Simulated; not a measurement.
Consider a 24-atom cell of (Hf,Sn)O2 built from the monoclinic (baddeleyite) structure but relaxed out of it by a learned potential before the start below (each metal atom has six O neighbours there, not baddeleyite's seven), site fractions Hf 0.500, Sn 0.500, short-range order +0.71 among the nearest mixed sites of the first mixed sublattice (0 is random, a negative value favours unlike neighbours), space group P2_1/c at the end, an ordered arrangement that its symmetry holds, its cell sheared by up to 10° against the end member's. Its start:

```yaml
crystal:
  lattice:
    - [10.48138, 0.00000, -0.93411]
    - [0.00000, 4.90764, 0.00000]
    - [0.45629, 0.00000, 5.74362]
  atoms:
    - { symbol: Hf, position: [0.12691, 0.49767, 0.67922] }
    - { symbol: Sn, position: [0.62495, 0.49751, 0.66696] }
    - { symbol: Hf, position: [0.37309, 0.50233, 0.32078] }
    - { symbol: Sn, position: [0.87505, 0.50249, 0.33304] }
    - { symbol: Hf, position: [0.37309, 0.99767, 0.82078] }
    - { symbol: Sn, position: [0.87505, 0.99751, 0.83304] }
    - { symbol: Hf, position: [0.12691, 0.00233, 0.17922] }
    - { symbol: Sn, position: [0.62495, 0.00249, 0.16696] }
    - { symbol: O, position: [0.04089, 0.22018, 0.88916] }
    - { symbol: O, position: [0.53828, 0.22781, 0.89127] }
    - { symbol: O, position: [0.45911, 0.77982, 0.11084] }
    - { symbol: O, position: [0.96172, 0.77219, 0.10873] }
    - { symbol: O, position: [0.45911, 0.72018, 0.61084] }
    - { symbol: O, position: [0.96172, 0.72781, 0.60873] }
    - { symbol: O, position: [0.04089, 0.27982, 0.38916] }
    - { symbol: O, position: [0.53828, 0.27220, 0.39127] }
    - { symbol: O, position: [0.21150, 0.77145, 0.89596] }
    - { symbol: O, position: [0.71039, 0.77125, 0.89541] }
    - { symbol: O, position: [0.28850, 0.22855, 0.10404] }
    - { symbol: O, position: [0.78961, 0.22875, 0.10459] }
    - { symbol: O, position: [0.28850, 0.27145, 0.60404] }
    - { symbol: O, position: [0.78961, 0.27125, 0.60459] }
    - { symbol: O, position: [0.21150, 0.72855, 0.39596] }
    - { symbol: O, position: [0.71039, 0.72875, 0.39541] }
```

All values below come from PBE (plane waves to 420 eV, PAW). Spin–orbit coupling is left out. Its k-point mesh 2×4×4, Fermi–Dirac width 0.01 eV.

**Question.** Predict the alloy's volume, bond lengths and gap.

**Answer.** 
- volume per atom = 12.45 Å³
- Hf–O bonds (within 1.22 times the sum of covalent radii) = 2.111 Å on average, from 2.042 to 2.193 (24)
- O–Sn bonds (within 1.22 times the sum of covalent radii) = 2.099 Å on average, from 2.064 to 2.148 (24)
- check of the structure type = not passed: over a tenth of the atoms count other neighbours than the ideal type within 1.2 times their shortest bond (scaled by covalent radii), so no mixing enthalpy is given
- PBE gap over the mesh and listed points off it = 2.36 eV
